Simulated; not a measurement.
Layer couplings of SnC

Some of 24 computed stackings. The model is E = E0 − Σ J_n ⟨s_i s_(i+n)⟩ a layer, n up to 3.

Methods: PBE (plane waves to 420 eV, PAW); HSE06 (plane waves to 420 eV, PAW). Geometries and values that name no level are of the first. Scalar-relativistic, without spin–orbit coupling. HSE06 ran on meshes of its own (6×6×2); its edges and gaps are taken over the mesh and over extra points off it, mostly where PBE has its edges.

```
Hägg sequence  E − E(3C) (meV a layer)
-------------  -----------------------
----+-+-+                         -2.4
------+                           -1.4
---+-+++                          -2.5
------++                          -1.7
--++                              -3.2
----+-++                          -2.4
----++                            -2.3
-------+                          -1.2
---++-++                          -2.8
```

**Question.** Fit the couplings to all stackings.

**Answer.** J1 = -1.4, J2 = -0.9, J3 = -0.1 meV, rms error 0.0 meV a layer.
